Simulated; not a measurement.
# How far PBE-D3(BJ) and r2SCAN+rVV10 part for Ta2N, 4 layers

Consider Ta$_{2}$N in the anti-CdI2 type structure (space group P-3m1, No. 164; a = 3.075 Å, c = 4.851 Å).

(Cell as relaxed with PBE-D3(BJ).)

Levels (PAW): PBE-D3(BJ) (420 eV, without spin-orbit coupling); r2SCAN+rVV10 (500 eV, no spin-orbit coupling).

Each level relaxes its own structure.

```tsv
base	PBE-D3(BJ)	r2SCAN+rVV10
volume per atom	13.24 Å³	13.26 Å³
lattice parameter a	3.075 Å	3.067 Å
band gap	zero	zero
```

Now apply this change: a free-standing slab of 4 layers (12 atoms, 3 a layer) is cut normal to the stacking axis, with 15 Å of vacuum and the in-plane cell relaxed.

| quantity | PBE-D3(BJ) | r2SCAN+rVV10 |
|---|---|---|
| excess energy per area of both faces (slab less bulk energy over the cell's area: twice a surface energy) (uncertain by up to 0.2 J/m²) | 7.6 J/m² | ___ |
| thickness between the outermost nuclei | 17.11 Å | ___ |
| shortest interatomic distance | 2.154 Å | ___ |
| band gap | zero | ___ |
| in-plane lattice parameter a | 3.056 Å | ___ |

Q: What does r2SCAN+rVV10 give?

A: 
- excess energy per area of both faces (slab less bulk energy over the cell's area: twice a surface energy) (uncertain by up to 0.2 J/m²), r2SCAN+rVV10: 7.0 J/m²
- thickness between the outermost nuclei, r2SCAN+rVV10: 17.21 Å
- shortest interatomic distance, r2SCAN+rVV10: 2.154 Å
- band gap, r2SCAN+rVV10: zero
- in-plane lattice parameter a, r2SCAN+rVV10: 3.046 Å

PBE-D3(BJ)'s excess energy per area of both faces lies 0.6 J/m² above r2SCAN+rVV10's; PBE-D3(BJ)'s thickness between the outermost nuclei lies 0.107 Å below r2SCAN+rVV10's; PBE-D3(BJ)'s in-plane lattice parameter a lies 0.010 Å above r2SCAN+rVV10's; the two agree on the shortest interatomic distance and band gap. Neither level is exact; r2SCAN+rVV10 is the comparison here, not a measurement.

Slab and bulk use different k-meshes, which limits the precision of the excess energy. No phonon test of stability was made. All final runs are without spin polarisation. An odd electron count without spin: Ta2N.
